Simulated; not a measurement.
Al vacancy in NiAl (Pm-3m) (start: the Al site; 54-site cell, 4×4×4 shifted sampling), Ni-rich (Δμ(Al) = -1.02 eV, bounded by Al3Ni5 (Cmmm); only phases computed here count, gases as isolated molecules at 0 K). Calculation: PBE, PAW (plane waves to 420 eV). In charge state 0 (not spin-polarised) the formation energy is 1.63 eV. The crystal has 4.13 × 10^22 Al sites per cm³.

**Question.** Estimate the equilibrium concentration at 900 K in the dilute limit, leaving out vibrational entropy and degeneracy.

**Answer.** kT = 0.0776 eV; c = N exp(−E_f / kT) = 4.13 × 10^22 × exp(−21.0) ≈ 3 × 10^13 cm^-3. An error of 0.2 eV in E_f moves this by a factor of 13.
